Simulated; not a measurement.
A 54-atom cell of (Al,In)As started in the zinc blende structure, site fractions Al 0.259, In 0.741, short-range order -0.06 among the nearest mixed sites of the first mixed sublattice (0 is random, a negative value favours unlike neighbours), space group P1 at the end. The mixed sublattice has 27 sites.

The mixing enthalpy is taken against the end members in the zinc blende type, relaxed in the same cell and mesh.

Calculation: PBE (plane waves to 420 eV, PAW). Spin–orbit coupling is left out; PBE gaps are too small against experiment. Its k-point mesh 2×2×2 shifted by 0.5, 0.5, 0.5, Fermi–Dirac width 0.01 eV.

| cell | energy at zero smearing (eV) |
|---|---|
| AlAs | -145654.634 |
| InAs | -282270.668 |
| Al7In20As27 | -246851.023 |

**Question.** Work out the mixing enthalpy per mixed site and the interaction parameter Ω of a regular solution.

**Answer.** With x = 20/27 of the second end member, ΔH = [-246851.023 − 7/27 × (-145654.634) − 20/27 × (-282270.668)] / 27 = 24.9 meV against the separate end members. Ω = ΔH / x(1 − x) = 130 meV, which puts the top of the miscibility gap of this model at Ω / 2k = 750 K.
